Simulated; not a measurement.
Given:

End structure of the unreconstructed (0001) surface of TiB2 in a 2x2 supercell (cut with top plane 2 B):

```yaml
crystal:
  lattice:
    - [6.06448, 0.00000, 0.00000]
    - [-3.03224, 5.25199, 0.00000]
    - [0.00000, 0.00000, 29.00000]
  atoms:
    - { symbol: B, position: [0.16667, 0.33333, 0.33556] }
    - { symbol: B, position: [0.16667, 0.83333, 0.33556] }
    - { symbol: B, position: [0.66667, 0.33333, 0.33556] }
    - { symbol: B, position: [0.66667, 0.83333, 0.33556] }
    - { symbol: B, position: [0.33333, 0.16667, 0.33556] }
    - { symbol: B, position: [0.33333, 0.66667, 0.33556] }
    - { symbol: B, position: [0.83333, 0.16667, 0.33556] }
    - { symbol: B, position: [0.83333, 0.66667, 0.33556] }
    - { symbol: Ti, position: [0.00000, 0.00000, 0.38754] }
    - { symbol: Ti, position: [0.00000, 0.50000, 0.38754] }
    - { symbol: Ti, position: [0.50000, 0.00000, 0.38754] }
    - { symbol: Ti, position: [0.50000, 0.50000, 0.38754] }
    - { symbol: B, position: [0.16667, 0.33333, 0.44430] }
    - { symbol: B, position: [0.16667, 0.83333, 0.44430] }
    - { symbol: B, position: [0.66667, 0.33333, 0.44430] }
    - { symbol: B, position: [0.66667, 0.83333, 0.44430] }
    - { symbol: B, position: [0.33333, 0.16667, 0.44430] }
    - { symbol: B, position: [0.33333, 0.66667, 0.44430] }
    - { symbol: B, position: [0.83333, 0.16667, 0.44430] }
    - { symbol: B, position: [0.83333, 0.66667, 0.44430] }
    - { symbol: Ti, position: [0.00000, 0.00000, 0.50000] }
    - { symbol: Ti, position: [0.00000, 0.50000, 0.50000] }
    - { symbol: Ti, position: [0.50000, 0.00000, 0.50000] }
    - { symbol: Ti, position: [0.50000, 0.50000, 0.50000] }
    - { symbol: B, position: [0.16667, 0.33333, 0.55570] }
    - { symbol: B, position: [0.16667, 0.83333, 0.55570] }
    - { symbol: B, position: [0.66667, 0.33333, 0.55570] }
    - { symbol: B, position: [0.66667, 0.83333, 0.55570] }
    - { symbol: B, position: [0.33333, 0.16667, 0.55570] }
    - { symbol: B, position: [0.33333, 0.66667, 0.55570] }
    - { symbol: B, position: [0.83333, 0.16667, 0.55570] }
    - { symbol: B, position: [0.83333, 0.66667, 0.55570] }
    - { symbol: Ti, position: [0.00000, 0.00000, 0.61246] }
    - { symbol: Ti, position: [0.00000, 0.50000, 0.61246] }
    - { symbol: Ti, position: [0.50000, 0.00000, 0.61246] }
    - { symbol: Ti, position: [0.50000, 0.50000, 0.61246] }
    - { symbol: B, position: [0.16667, 0.33333, 0.66444] }
    - { symbol: B, position: [0.16667, 0.83333, 0.66444] }
    - { symbol: B, position: [0.66667, 0.33333, 0.66444] }
    - { symbol: B, position: [0.66667, 0.83333, 0.66444] }
    - { symbol: B, position: [0.33333, 0.16667, 0.66444] }
    - { symbol: B, position: [0.33333, 0.66667, 0.66444] }
    - { symbol: B, position: [0.83333, 0.16667, 0.66444] }
    - { symbol: B, position: [0.83333, 0.66667, 0.66444] }
```

Slab: 44 atoms, 9.5 Å thick at the start (thin: gaps and levels are the slab's own); k 5x5x1, smearing 0.1 eV, dipole-corrected; 20 atoms held, the rest relaxed; held to the start's symmetry, so lower structures may exist; no spin, no spin-orbit, no U.

Q: Give the work function of the top face at the level PBE.

A: 6.04 eV
